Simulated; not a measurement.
Take PbS in the rock salt structure (space group Fm-3m, No. 225; a = 5.9027 Å) as the base.

The change: every lattice vector is stretched by 3.33 %; the atoms relax in the strained cell.

Levels (PAW): PBEsol (420 eV, spin-orbit coupling left out); r2SCAN (500 eV, spin-orbit coupling left out).

The geometry is relaxed with PBEsol.

| Item | Value |
|---|---|
| PBEsol lowest conduction level above the VBM at special points | L 0.52 eV; W 2.23 eV; U 3.32 eV; K 3.32 eV |
| PBEsol width of the top valence band | 2.87 eV |
| PBEsol hole mass | 0.21 mₑ along k, 0.14 mₑ across (at L) |

Problem. How does going to r2SCAN change the lowest conduction level above the VBM at special points, width of the top valence band and hole mass?

Solution. The lowest conduction level above the VBM at special points becomes L 0.90 eV; W 2.58 eV; U 3.68 eV; K 3.68 eV (PBEsol: L 0.52 eV; W 2.23 eV; U 3.32 eV; K 3.32 eV); the width of the top valence band rises by 0.12 eV, from 2.87 eV to 2.99 eV; the hole mass becomes 0.31 mₑ along k, 0.15 mₑ across (at L) (PBEsol: 0.21 mₑ along k, 0.14 mₑ across (at L)).

Single points use the geometry relaxed with PBEsol. Spin-orbit coupling, missing from the scalar runs, can matter with Pb. The levels and masses belong to the bands next to the band gap. Masses are band curvatures over ±0.01 Å⁻¹ around the edge. Along k means along the line from Γ to the band edge. No phonon test of stability was made.
